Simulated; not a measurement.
Band offset of ZnSe/CdS (001) on ZnSe by the potential line-up, from a (001) superlattice of 4 double layers of ZnSe and 8 of CdS (both in the zinc blende type), in-plane lattice that of ZnSe; the cell holds Zn4Se4Cd8S8; its two interfaces are unlike, and offsets are their mean (CdS held in this type, which need not be the stable form). Offsets are the edge of CdS less that of ZnSe.

Methods: PBE (plane waves to 420 eV, PAW); HSE06 (plane waves to 420 eV, PAW). Geometries and values that name no level are of the first. Spin–orbit coupling is left out; PBE gaps are too small against experiment. Its k-point mesh 6×6×1, Fermi–Dirac width 0.01 eV. HSE06 ran on meshes of its own (5×5×4, 5×5×3); its edges and gaps are taken over the mesh and over extra points off it, mostly where PBE has its edges.

| quantity (eV) | ZnSe | CdS |
|---|---|---|
| valence edge over the bulk's mean potential (HSE06) | 0.737 | 0.520 |
| conduction edge over the same (HSE06) | 2.991 | 2.521 |

In the superlattice the mean electrostatic potential energy in CdS lies -0.128 eV against that in ZnSe (PBE).

Work out the offsets and the type of alignment.

Valence: 0.520 − (0.737) + (-0.128) = -0.35 eV. Conduction: 2.521 − (2.991) + (-0.128) = -0.60 eV. The junction is type II (staggered).
